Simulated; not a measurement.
The slab is beta-cristobalite SiO2(100) with geminal silanols, 2x2 cell, lowest Si atoms H-capped and held; cell 10.3 x 10.3 Å; in-plane lattice constant set by hand; about 5 Å thick over the host's atoms, 20 atoms held. Computed with PBE-D3(BJ) (plane waves to 420 eV, PAW). Sampling: 1x1x1 k points. The slab states were run without spin polarisation. No spin-orbit coupling. Slab thickness, cell and mesh are as stated and are not converged limits. All energies are electronic energies at 0 K, without vibrations. Each state was relaxed from one prepared geometry.

End state of this step: H2O attacks the fragment of SnCl4 (twice exchanged) and HCl forms. Atoms near the product:

| atom | x (Å) | y (Å) | z (Å) |
|---|---|---|---|
| O(36) | 1.389 | -0.023 | 6.606 |
| H(37) | 1.181 | -0.400 | 7.474 |
| O(38) | -1.158 | 0.621 | 6.812 |
| O(40) | 1.922 | 5.055 | 6.007 |
| O(42) | -0.577 | 5.632 | 7.013 |
| H(43) | -0.464 | 4.890 | 7.644 |
| O(44) | 3.891 | 0.877 | 6.564 |
| H(45) | 2.993 | 0.454 | 6.475 |
| Sn(a0) | 3.133 | 4.948 | 7.530 |
| Cl(a1) | 0.322 | 2.960 | 8.786 |
| Cl(a3) | 2.403 | 6.235 | 9.305 |
| O(c0) | 3.171 | 3.061 | 8.143 |
| H(c1) | 1.659 | 2.865 | 8.507 |
| H(c2) | 3.495 | 2.389 | 7.483 |

**Question.** What energy does it take to move HCl into the gas, one a cell, with the surface relaxed behind it, and what are its closest contacts before it leaves?

**Answer.** 0.50 eV. Its closest contacts to the rest of the cell: H(c1)...O(c0) 1.57 Å, H(c1)...H(c2) 2.16 Å, Cl(a1)...H(43) 2.38 Å.

The cristobalite slab is an idealised model of a hydroxylated silica surface, not a relaxed bulk phase.
